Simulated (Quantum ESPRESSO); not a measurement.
**A self-consistent single point of MgCoF₄ (I222, 12 atoms in the cell) with Quantum ESPRESSO**

Level of theory: PBEsol+U, SSSP 1.1.2 efficiency (PBE) pseudopotentials (plane waves; Quantum ESPRESSO).

The input file:

```fortran
&CONTROL
  calculation = 'scf'
  prefix = 'pwscf'
  outdir = './work'
  pseudo_dir = './'
  tprnfor = .true.
  tstress = .true.
/
&SYSTEM
  ibrav = 11
  A = 5.01903000
  B = 5.02930000
  C = 10.05353000
  nat = 12
  ntyp = 3
  ecutwfc = 50
  ecutrho = 400
  occupations = 'smearing'
  smearing = 'gaussian'
  degauss = 0.00147
  nspin = 2
  starting_magnetization(2) = 0.176
  input_dft = 'pbesol'
/
&ELECTRONS
  conv_thr = 1e-10
  mixing_beta = 0.2
/
ATOMIC_SPECIES
Mg    24.3050  Mg.pbe-n-kjpaw_psl.0.3.0.UPF
Co    58.9332  Co_pbe_v1.2.uspp.F.UPF
F     18.9984  f_pbe_v1.4.uspp.F.UPF
ATOMIC_POSITIONS {crystal}
Mg   -0.50000000    0.50000000    0.00000000
Mg    0.00000000   -0.50000000    0.50000000
Co    0.25136000    0.00000000    0.25136000
Co    0.74864000    0.00000000    0.74864000
F    -0.37166000   -0.00898000    0.14554000
F     0.13656000    0.00898000    0.61936000
F    -0.13656000   -0.48280000    0.85446000
F     0.37166000    0.48280000    0.38064000
F     0.38220000   -0.02074000    0.89708000
F    -0.12366000    0.02074000    0.36146000
F    -0.87634000    0.51488000    0.10292000
F     0.61780000   -0.51488000    0.63854000
K_POINTS {automatic}
4 4 4  0 0 0
HUBBARD {ortho-atomic}
U Co-3d 3.32
```

Output, abridged:

```
     file Mg.pbe-n-kjpaw_psl.0.3.0.UPF: wavefunction(s)  3S renormalized
     G-vector sticks info
     --------------------
     sticks:   dense  smooth     PW     G-vecs:    dense   smooth      PW
     Sum        3205    1603    475               115633    40839    6555

     bravais-lattice index     =           11
     lattice parameter (alat)  =       9.4846  a.u.
     unit-cell volume          =     856.2735 (a.u.)^3
     number of atoms/cell      =           12
     number of atomic types    =            3
     number of electrons       =        94.00
     number of Kohn-Sham states=           56
     kinetic-energy cutoff     =      50.0000  Ry
     charge density cutoff     =     400.0000  Ry
     scf convergence threshold =      1.0E-10
     mixing beta               =       0.2000
     number of iterations used =            8  plain     mixing
     Exchange-correlation= PBESOL
                           (   1   4  10   8   0   0   0)
     Hubbard projectors: ortho-atomic
     Hubbard parameters of DFT+U (Dudarev formulation) in eV:
     U(Co-3d) =  3.3200

     crystal axes: (cart. coord. in units of alat)
               a(1) = (   0.500000   0.501023   1.001541 )
               a(2) = (  -0.500000   0.501023   1.001541 )
               a(3) = (  -0.500000  -0.501023   1.001541 )

     reciprocal axes: (cart. coord. in units 2 pi/alat)
               b(1) = (  1.000000  0.000000  0.499231 )
               b(2) = ( -1.000000  0.997958  0.000000 )
               b(3) = (  0.000000 -0.997958  0.499231 )

     ./Mg.pbe-n-kjpaw_psl.0.3.0.UPF
     Pseudo is Projector augmented-wave + core cor, Zval =  2.0
     Shape of augmentation charge: PSQ
     Using radial grid of 1129 points,  4 beta functions with:
     Q(r) pseudized with 0 coefficients

     ./Co_pbe_v1.2.uspp.F.UPF
     Pseudo is Ultrasoft + core correction, Zval = 17.0
     Using radial grid of  863 points,  6 beta functions with:
   [... lines left out ...]
        k(    3) = (   0.0000000   0.4989790  -0.2496153), wk =   0.0312500
   [... 15 lines left out ...]

     Dense  grid:   115633 G-vectors     FFT dimensions: (  75,  75,  75)

     Smooth grid:    40839 G-vectors     FFT dimensions: (  54,  54,  54)

     Initial potential from superposition of free atoms

     starting charge      91.9981, renormalised to      94.0000

     STARTING HUBBARD OCCUPATIONS:

     =================== HUBBARD OCCUPATIONS ===================
     ------------------------ ATOM    3 ------------------------
     Tr[ns(  3)] (up, down, total) =   5.00000  2.00000  7.00000
     Atomic magnetic moment for atom   3 =   3.00000
     SPIN  1
     eigenvalues:
       1.000  1.000  1.000  1.000  1.000
     SPIN  2
     eigenvalues:
       0.400  0.400  0.400  0.400  0.400
     ------------------------ ATOM    4 ------------------------
     Tr[ns(  4)] (up, down, total) =   5.00000  2.00000  7.00000
     Atomic magnetic moment for atom   4 =   3.00000
     SPIN  1
     eigenvalues:
       1.000  1.000  1.000  1.000  1.000
     SPIN  2
     eigenvalues:
       0.400  0.400  0.400  0.400  0.400

     Number of occupied Hubbard levels =   14.0000

     Atomic wfc used for Hubbard projectors are orthogonalized
     Self-consistent Calculation

     iteration #  1     ecut=    50.00 Ry     beta= 0.20
     Davidson diagonalization with overlap
     ethr =  1.00E-02,  avg # of iterations =  3.3

     =================== HUBBARD OCCUPATIONS ===================
     ------------------------ ATOM    3 ------------------------
     Tr[ns(  3)] (up, down, total) =   4.95545  1.81458  6.77003
     Atomic magnetic moment for atom   3 =   3.14087
     SPIN  1
     eigenvalues:
       0.988  0.989  0.992  0.993  0.993
     SPIN  2
     eigenvalues:
       0.039  0.050  0.072  0.714  0.939
     ------------------------ ATOM    4 ------------------------
     Tr[ns(  4)] (up, down, total) =   4.95545  1.81458  6.77003
     Atomic magnetic moment for atom   4 =   3.14087
     SPIN  1
     eigenvalues:
       0.988  0.989  0.992  0.993  0.993
     SPIN  2
     eigenvalues:
       0.039  0.050  0.072  0.714  0.939

     Number of occupied Hubbard levels =   13.5401

     total energy              =   -1050.15556503 Ry
     estimated scf accuracy    <       2.03888609 Ry

   [... lines left out ...]
     estimated scf accuracy    <          1.6E-10 Ry

     total magnetization       =     6.00 Bohr mag/cell
     absolute magnetization    =     6.08 Bohr mag/cell

     iteration # 24     ecut=    50.00 Ry     beta= 0.20
     Davidson diagonalization with overlap
     ethr =  1.67E-13,  avg # of iterations =  2.2

     Magnetic moment per site  (integrated on atomic sphere of radius R)
     atom   1 (R=0.173)  charge=  0.1894  magn= -0.0000
     atom   2 (R=0.173)  charge=  0.1818  magn= -0.0001
     atom   3 (R=0.174)  charge= 14.4785  magn=  2.6689
     atom   4 (R=0.174)  charge= 14.4785  magn=  2.6689
     atom   5 (R=0.173)  charge=  6.7124  magn=  0.0440
     atom   6 (R=0.173)  charge=  6.7124  magn=  0.0440
     atom   7 (R=0.173)  charge=  6.7124  magn=  0.0440
     atom   8 (R=0.173)  charge=  6.7124  magn=  0.0440
     atom   9 (R=0.173)  charge=  6.7113  magn=  0.0503
     atom  10 (R=0.173)  charge=  6.7113  magn=  0.0503
     atom  11 (R=0.173)  charge=  6.7113  magn=  0.0503
     atom  12 (R=0.173)  charge=  6.7113  magn=  0.0503
     End of self-consistent calculation

     =================== HUBBARD OCCUPATIONS ===================
     ------------------------ ATOM    3 ------------------------
     Tr[ns(  3)] (up, down, total) =   4.99350  2.20739  7.20089
     Atomic magnetic moment for atom   3 =   2.78611
     SPIN  1
     eigenvalues:
       0.998  0.999  0.999  0.999  0.999
     SPIN  2
     eigenvalues:
       0.062  0.074  0.083  0.994  0.995
     ------------------------ ATOM    4 ------------------------
     Tr[ns(  4)] (up, down, total) =   4.99350  2.20739  7.20089
     Atomic magnetic moment for atom   4 =   2.78611
     SPIN  1
     eigenvalues:
       0.998  0.999  0.999  0.999  0.999
     SPIN  2
     eigenvalues:
       0.062  0.074  0.083  0.994  0.995

     Number of occupied Hubbard levels =   14.4018

 ------ SPIN UP ------------

          k = 0.0000 0.0000 0.0000 (  5053 PWs)   bands (ev):

   -90.5416 -90.5415 -53.8135 -53.8134 -53.7968 -53.7962 -53.7707 -53.7706
   -17.5156 -16.7947 -16.6071 -16.6063 -16.5149 -16.5125 -16.3127 -15.7750
    -1.0511  -0.6526  -0.4849  -0.3117  -0.3099  -0.2347  -0.2135  -0.1431
     0.4154   0.4292   0.7812   0.8002   1.0339   1.7753   1.7826   2.4182
     2.5465   2.5736   2.5823   2.5866   2.8906   2.8939   2.9077   2.9878
     3.0423   3.0558   3.4292   3.4699   3.4820   3.5380   3.6274   4.3156
     4.3161   4.4224   9.0646  14.2023  14.7714  15.3045  15.7082  16.0910

          k = 0.0000-0.2495 0.1248 (  5108 PWs)   bands (ev):

   -90.5416 -90.5415 -53.8135 -53.8134 -53.7967 -53.7963 -53.7707 -53.7706
   -17.3942 -16.7672 -16.7515 -16.5964 -16.5411 -16.3897 -16.3651 -15.8793
    -0.7763  -0.5841  -0.3137  -0.2770  -0.2233  -0.0803  -0.0427   0.2327
     0.2508   0.6401   0.8335   0.8731   0.9629   1.5433   1.7851   1.9598
     2.1965   2.5028   2.5240   2.6131   2.7149   2.7760   2.8618   2.8759
     3.0080   3.0994   3.2555   3.2947   3.3871   3.7207   3.7654   4.0540
     4.2428   4.3232   9.9477  13.5970  14.6148  14.9078  15.3139  15.7008

   [... 16 blocks of this kind left out ...]

 ------ SPIN DOWN ----------

          k = 0.0000 0.0000 0.0000 (  5053 PWs)   bands (ev):

   [... lines left out ...]
     the Fermi energy is     6.2947 ev
!    total energy              =   -1050.48235895 Ry
     total magnetization       =     6.00 Bohr mag/cell
     absolute magnetization    =     6.08 Bohr mag/cell
   [... lines left out ...]

     convergence has been achieved in  24 iterations

     Forces acting on atoms (cartesian axes, Ry/au):

     atom    1 type  1   force =     0.00000000    0.00000000    0.00000000
     atom    2 type  1   force =     0.00000000   -0.00000000    0.00000000
     atom    3 type  2   force =     0.00000000    0.00000000    0.00102793
     atom    4 type  2   force =     0.00000000    0.00000000   -0.00102793
     atom    5 type  3   force =     0.00751384   -0.00667944    0.00003296
     atom    6 type  3   force =    -0.00751384    0.00667944    0.00003296
     atom    7 type  3   force =     0.00751384    0.00667944   -0.00003296
     atom    8 type  3   force =    -0.00751384   -0.00667944   -0.00003296
     atom    9 type  3   force =    -0.00590971    0.00407050    0.00421057
     atom   10 type  3   force =     0.00590971   -0.00407050    0.00421057
     atom   11 type  3   force =    -0.00590971   -0.00407050   -0.00421057
     atom   12 type  3   force =     0.00590971    0.00407050   -0.00421057

     Total force =     0.026140     Total SCF correction =     0.000005

          total   stress  (Ry/bohr**3)                   (kbar)     P=      -43.53
  -0.00029640   0.00000000  -0.00000000          -43.60        0.00       -0.00
   0.00000000  -0.00029539   0.00000000            0.00      -43.45        0.00
  -0.00000000   0.00000000  -0.00029590           -0.00        0.00      -43.53

   JOB DONE.
```

The run converged in 24 iterations.

The starting cell comes from a database of computed structures (which also holds hypothetical and non-ambient phases and stackings), without a prior relaxation at this level. The magnetic order is the one reached from the typed start; others were not searched systematically. With U or open f shells several self-consistent states can exist. With a pressure of about -4 GPa the cell is away from its equilibrium volume at this level.

Cost on one core of a shared machine: roughly 7 min.
